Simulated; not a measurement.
# WS2: response to strain

Base system: WS2 (space group P6_3/mmc, No. 194; a = 3.154 Å, c = 12.141 Å; layered, stacked along the Cartesian z axis). Axes: x lies along a and z along c of the hexagonal cell.

Strains are applied to the cell and any free atomic positions relax.

Calculations: PBE-D3(BJ), PAW, 420 eV (no spin-orbit coupling).

Notes on the quantities. energy relative to the base: free energy F.

```csv
uniaxial strain ε_xx (%),energy relative to the base (meV/atom)
-3,13.4
-2.4,8.4
-1.8,?
-1.2,2.0
-0.6,0.5
0,0.0
```

### Question
Fit ΔE = Aε² + Bε³ (ε in %) to the rows shown and predict the withheld row.

### Answer
Least squares on the printed values gives A = 1.33 and B = -0.052 meV/atom (largest residual 0.0 meV/atom); this predicts 4.6 meV/atom, and the run gives 4.7 meV/atom, in agreement.

Whether these cells are dynamically stable was not tested.
